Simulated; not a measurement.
**MgI2, response to strain**

Base system: MgI2 in the CdI2 type structure (space group P-3m1, No. 164; a = 4.124 Å, c = 6.831 Å; layered, stacked along the Cartesian z axis).

Strains are applied to the cell and any free atomic positions relax.

Calculations: plane-wave PAW DFT at the PBE-D3(BJ) level (unnamed code 420 eV), no spin-orbit coupling.

Notes on the quantities. energy relative to the base: free energy F.

| case | energy relative to the base | largest internal atomic displacement | band gap |
|---|---|---|---|
| base | 0 meV/atom | – | 3.52 eV |
| isotropic strain −3.00 % | +19 meV/atom | 0.069 Å | 3.46 eV |
| isotropic strain −2.50 % | +13 meV/atom | 0.058 Å | 3.48 eV |
| isotropic strain −1.00 % | +1.9 meV/atom | 0.025 Å | 3.52 eV |
| isotropic strain −0.50 % | +0.5 meV/atom | 0.012 Å | 3.52 eV |
| isotropic strain +0.50 % | +0.4 meV/atom | 0.012 Å | 3.52 eV |
| isotropic strain +1.50 % | +3.8 meV/atom | 0.039 Å | 3.51 eV |
| isotropic strain +2.00 % | +6.6 meV/atom | 0.052 Å | 3.51 eV |
| isotropic strain +2.50 % | +10 meV/atom | 0.066 Å | 3.50 eV |
| isotropic strain +3.00 % | … | … | 3.50 eV |

Question: Complete the table.

Answer: 
- isotropic strain +3.00 %, energy relative to the base: +14 meV/atom
- isotropic strain +3.00 %, largest internal atomic displacement: 0.080 Å

With I present, leaving out spin-orbit coupling can change the band edges. Whether these cells are dynamically stable was not tested.
